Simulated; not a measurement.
Consider a periodic stack without vacuum, rock-salt TaC (1 1 1) on 3C silicon carbide (1 1 1) (film strained to the substrate, started from cuts of the bulks and a machine-learned relaxation): substrate slab C6Si6, film C4Ta4, surface cells [[0, -1], [1, -1]] and [[1, 0], [0, 1]], film strained by -2.1 and -2.1 %, outermost planes C/Si and C/Ta as cut, which need not be the usual terminations and can put a slab off its formula. Its start:

```
CELL_PARAMETERS angstrom
      3.09713     0.00000     0.08641
      1.54856     2.68219     0.04173
      0.79065    -0.90356    26.04848
ATOMIC_POSITIONS crystal
  C  0.13682 0.50267 0.02323
  C  0.39886 0.88320 0.12073
  C  0.66306 0.24838 0.21717
  C  0.92919 0.61223 0.31401
  C  0.20819 0.97884 0.41105
  C  0.49172 0.34223 0.50873
  Si 0.08333 0.54005 0.09461
  Si 0.34606 0.90660 0.19272
  Si 0.61144 0.27085 0.28970
  Si 0.89013 0.63722 0.38661
  Si 0.17432 0.00112 0.48350
  Si 0.45022 0.36126 0.58053
  C  0.09723 0.03751 0.60924
  C  0.35689 0.40436 0.71877
  C  0.61206 0.76682 0.82174
  C  0.87065 0.13191 0.92340
  Ta 0.72346 0.72343 0.67189
  Ta 0.98393 0.08600 0.77165
  Ta 0.23659 0.44781 0.87499
  Ta 0.49894 0.81855 0.97861
```

The start was prepared with a machine-learned potential, and the result is one local minimum, with the in-plane cell held and forces under 0.04 eV/Å; the film can end far from its bulk form.

The numbers are results of PBE (plane waves to 420 eV, PAW), not measurements. Scalar-relativistic, without spin–orbit coupling; the runs are not spin-polarised; PBE gaps are too small against experiment. Its k-point mesh 12×12×1, Fermi–Dirac width 0.05 eV.

Problem. Predict the relaxed interface.

Solution. 
| Property | Result |
|---|---|
| interface area | 8.3 Å² |
| period | 25.98 Å |
| gaps between the outermost planes at the two interfaces | 0.68 and 1.17 Å |
| C–Ta contacts across the interfaces within 1.22 times the sum of covalent radii | 3, mean 2.14 Å |
| C–Si contacts across the interfaces within 1.22 times the sum of covalent radii | 3, mean 1.91 Å |
| Si–Ta contacts across the interfaces within 1.22 times the sum of covalent radii | 3, mean 3.07 Å |
| estimate of the barrier | withheld, since the two interfaces are unlike |
| slope of the mean potential energy in the substrate | -11.5 MV/cm × e |
